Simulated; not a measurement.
Start of a relaxation of (Pb,Sn)Se alloy cell PbSn3Se4 (rock salt start), prepared with a machine-learned potential:

```xyz
16
Lattice="0.0002 6.0978 6.0980 6.0982 0.0000 6.0982 6.0980 6.0978 0.0002" Properties=species:S:1:pos:R:3 pbc="T T T"
Sn     0.0000     0.0000     0.0000
Sn     3.0490     3.0489     0.0001
Sn     3.0491     0.0000     3.0491
Sn     6.0981     3.0489     3.0492
Pb     0.0001     3.0489     3.0490
Sn     3.0491     6.0978     3.0491
Pb     3.0492     3.0489     6.0981
Sn     6.0982     6.0978     6.0982
Se     3.0578     3.0489     3.0404
Se     6.0981     6.0884     3.0492
Se     6.1069     3.0489     6.0895
Se     9.1472     6.0884     6.0983
Se     3.0492     6.1072     6.0981
Se     6.0895     9.1467     6.1069
Se     6.0983     6.1072     9.1472
Se     9.1386     9.1467     9.1560
```

These are PBE (plane waves to 420 eV, PAW) values and carry that method's errors. Scalar-relativistic, without spin–orbit coupling. Its k-point mesh 4×4×4, Fermi–Dirac width 0.01 eV.

Held fixed: nothing of the cell; free forces relaxed under 0.03 eV/Å.

Q: What does it relax into, and how much energy is released?

A: The energy falls by 0.020 eV, and the end has space group Cmmm, which the start had and the run cannot lower.

```xyz
16
Lattice="-0.0007 6.0976 6.0977 6.0970 0.0000 6.0970 6.0977 6.0976 -0.0007" Properties=species:S:1:pos:R:3 pbc="T T T"
Sn     0.0000     0.0000     0.0000
Sn     3.0489     3.0488    -0.0004
Sn     3.0485     0.0000     3.0485
Sn     6.0973     3.0488     3.0481
Pb    -0.0004     3.0488     3.0489
Sn     3.0485     6.0976     3.0485
Pb     3.0481     3.0488     6.0973
Sn     6.0970     6.0976     6.0970
Se     3.0815     3.0488     3.0155
Se     6.0973     6.0650     3.0481
Se     6.1300     3.0488     6.0640
Se     9.1458     6.0650     6.0966
Se     3.0481     6.1302     6.0973
Se     6.0640     9.1463     6.1300
Se     6.0966     6.1302     9.1458
Se     9.1125     9.1463     9.1784
```
